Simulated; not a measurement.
System: TeO2 (Pbca, No. 61). Method: PBEsol (PAW).

Run with plane-wave cutoff 520 eV, 6×6×4 k mesh (along the axes of the cell as run), Fermi–Dirac smearing 0.01 eV, scalar-relativistic PAW data made under PBE.

On both sides of the equilibrium volume: at 14.867 Å³/atom the pressure is 0.72 GPa and the direct gap at Γ 2.040 eV; at 15.474 Å³/atom they are -0.57 GPa and 2.108 eV. The fitted bulk modulus is 32.2 GPa.

Question: Work out the volume deformation potential of this gap and its pressure coefficient, in two ways.

Answer: a_V = dE_g/d ln V = (2.108 − 2.040)/ln(15.474/14.867) = 1.70 eV. Since dP = −B d ln V, dE_g/dP = −a_V/B = -53 meV/GPa. Straight from the pressures: (2.040 − 2.108)/(0.72 − (-0.57)) = -53 meV/GPa. At this level and over this range the gap at Γ narrows under pressure.

Spin–orbit coupling is not included.

Note: the bulk modulus comes from volumes at which shape and atoms were relaxed.
